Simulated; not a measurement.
Levels about the gap of amorphous alumina (Al$_{40}$O$_{60}$) (100 atoms in a cell of 1103 Å³, 3.07 g/cm³; zone centre alone, so wide bands show as single levels with stretches between that a denser mesh fills), at the geometry that PBE relaxed, where it gives 0.0 GPa on a denser mesh. The participation number counts the atoms over which a state spreads; weights are charges in smoothed Voronoi cells. The levels come from a single point, so bond lengths are those of that geometry. Method of the levels: PBE, scalar-relativistic without spin-orbit coupling. Sampling: the zone centre alone; Fermi-Dirac width 0.02 eV; no spin polarisation. At PBE the levels at the filled edge of the gap are localised (band-tail or defect states), and the nearest spread-out levels lie 4.1 eV apart at the zone centre.

Preparation: random packing, a CHGNet melt and quench, and a DFT relaxation. O atoms were pushed apart under 1.9 Å during the dynamics, to hinder bonds among them. The hot cell started wider than the set density and was brought back towards it in steps. It is the lowest in DFT energy of 8 quenches. It is a model cell: composition and starting density were chosen by hand, and all elements were melted together. No dispersion term was used. Its density started from a set value of 3.10 and ended at 3.07 g/cm³. The simulated quench (nominally 550 K/ps over its main leg) is rapid and tends to freeze in more defects than a deposited or slowly cooled glass has. A cell of this size samples the disorder only roughly. Volume and shape were free in the relaxation.

```
E - E(highest filled), eV  filling  participation number        largest on  weight O  weight Al
-------------------------  -------  --------------------  ----------------  --------  ---------
-0.43                       filled                   8.2   O, 2 neighbours      0.95       0.05
-0.40                       filled                  13.9   O, 2 neighbours      0.95       0.05
-0.33                       filled                   6.9   O, 3 neighbours      0.96       0.04
-0.27                       filled                  11.5   O, 3 neighbours      0.96       0.04
-0.21                       filled                  13.1   O, 3 neighbours      0.96       0.04
-0.09                       filled                   6.6   O, 3 neighbours      0.96       0.04
0.00                        filled                   2.6   O, 2 neighbours      0.94       0.06
3.51                         empty                  90.8   O, 3 neighbours      0.59       0.41
5.40                         empty                  55.3  Al, 5 neighbours      0.59       0.41
5.48                         empty                  46.7   O, 3 neighbours      0.63       0.37
5.54                         empty                  56.9  Al, 5 neighbours      0.63       0.37
5.75                         empty                  58.1  Al, 4 neighbours      0.61       0.39
5.84                         empty                  72.8  Al, 4 neighbours      0.62       0.38
5.97                         empty                  68.5  Al, 4 neighbours      0.63       0.37
```

Most localised among these is the filled level at +0.00 eV, on a O atom, which has 2 neighbours (Al 1.70 Å, Al 1.74 Å).
